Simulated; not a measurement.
This concerns the formation energy of the neutral 8 V_C in TaC (rock salt, Fm-3m). Reaction: 32 TaC (rock salt) → cell A + 8 C (graphite).

Cell A: a supercell of 64 sites of TaC (rock salt, Fm-3m) with eight empty C sites amid 6 Ta; the closest two of these centres are 3.1 Å apart, the farthest 7.7 Å; spin state with PBE: run without spin, k-point mesh 3×3×3.
```xyz
56
Lattice="8.8898 0.0000 0.0000 0.0000 8.8898 0.0000 0.0000 0.0000 8.8898" Properties=species:S:1:pos:R:3 pbc="T T T"
Ta     0.0240     0.0204    -0.0742
Ta    -0.0236     2.3354     2.2353
Ta     2.3145    -0.0108     2.1834
Ta     2.1764     2.1687     0.0038
C      2.2332    -0.0020    -0.0005
C      2.2141     2.2090     2.2286
C     -0.0032     2.2180     0.0011
Ta    -0.0024     0.0116     4.5390
Ta    -0.0234     2.2882     6.6588
Ta     2.2772    -0.0186     6.7186
Ta     2.1949     2.2057     4.4441
C      2.2246     2.2138     6.6626
C      0.0053     0.0096     6.6729
C     -0.0124     2.2426     4.4442
Ta     0.0545     4.4245    -0.0123
Ta    -0.0052     6.5669     2.2356
Ta     2.2489     4.4448     2.2057
Ta     2.1493     6.6958     0.0091
C      2.2234     6.6691     2.2237
C     -0.0417     4.4460     2.2496
C     -0.0014     6.6784     0.0057
Ta     0.1656     4.4463     4.4650
Ta    -0.0060     6.6147     6.6611
Ta     2.2438     4.4513     6.6740
Ta     2.1922     6.6930     4.4411
C      2.2337     6.6677     6.6712
C     -0.0287     4.4440     6.6581
C     -0.0040     6.6618     4.4415
Ta     4.4452     0.0612    -0.0213
Ta     4.4564     2.2531     2.2383
Ta     6.5730    -0.0094     2.1920
Ta     6.7012     2.1744     0.0068
C      6.6683     2.2417     2.2298
C      4.4465    -0.0043     2.2177
C      4.4333     2.2238    -0.0077
Ta     4.4501     0.0115     4.4671
Ta     4.4652     2.2573     6.6421
Ta     6.6258    -0.0112     6.6767
Ta     6.6890     2.1312     4.4277
C      6.6717     0.0057     4.4392
C      6.6655     2.2453     6.6523
C      4.4476    -0.0017     6.6695
C      4.4610     2.2334     4.4461
Ta     4.3929     4.3702    -0.0064
Ta     4.4485     6.6247     2.3056
Ta     6.6249     4.4658     2.0104
Ta     6.7532     6.7236     0.0087
C      6.6670     6.6552     2.2274
C      4.4516     4.4452     2.2266
Ta     4.2830     4.4210     4.4437
Ta     4.4600     6.6246     6.5774
Ta     6.6348     4.4676     6.8946
Ta     6.7073     6.7707     4.4285
C      6.6638     6.6542     6.6588
C      4.4575     4.4417     6.6531
C      4.4722     6.6350     4.4456
```

Reference: C (graphite, P6₃/mmc), 4 atoms in the cell, k-point mesh 18×18×6 on the run's own vectors. Conventional cell: a = 2.465 Å, b = 2.465 Å, c = 6.741 Å, α = 90.00°, β = 90.00°, γ = 120.00°.

Reference: TaC (rock salt, Fm-3m), 64 atoms in the cell, the relaxed perfect crystal repeated, atoms not moved again, k-point mesh 3×3×3 on the run's own vectors.

All numbers come from an electronic-structure code, plane waves with PAW, its PAW set soft_1, cutoff 420 eV, 500 eV for r2SCAN. The structures are at rest with PBE+D3(BJ), within the held lattices; other levels are single points on them. Neutral cells; Fermi-Dirac smearing of at most 0.05 eV in the solids, energies taken to zero width. The lattices are those relaxed with PBE+D3(BJ), so at other levels the solids can be strained, which adds to the spread. Larger cells are relaxed from a start prepared with the learned potential CHGNet, on a coarser mesh till forces fall under 0.03 eV/Å, which some starts already meet. A dispersion term (D3(BJ), or D4 for r2SCAN) was computed beside these levels and is taken off wherever the name lacks it. No zero-point or thermal terms. The structures are the rest points that the relaxations reached, not proven lowest. The runs are scalar-relativistic, without spin-orbit coupling. Values are for these cell sizes. The cell is small for its defects, so this is an ordered compound on the host's lattice rather than an isolated defect. The value holds for the reservoirs listed; other chemical potentials shift it.

Q: What value does PBE+D3(BJ) give?

A: 8.10 eV, for 32 TaC (rock salt) → cell A + 8 C (graphite).

Q: List the value at the remaining levels and say how far they part.

A: 
| Functional | value (eV) | less PBE+D3(BJ) |
|---|---|---|
| PBE | 5.92 | -2.18 |
| r2SCAN | 7.75 | -0.35 |

The levels shown span 2.18 eV, from PBE (5.92) to PBE+D3(BJ) (8.10).
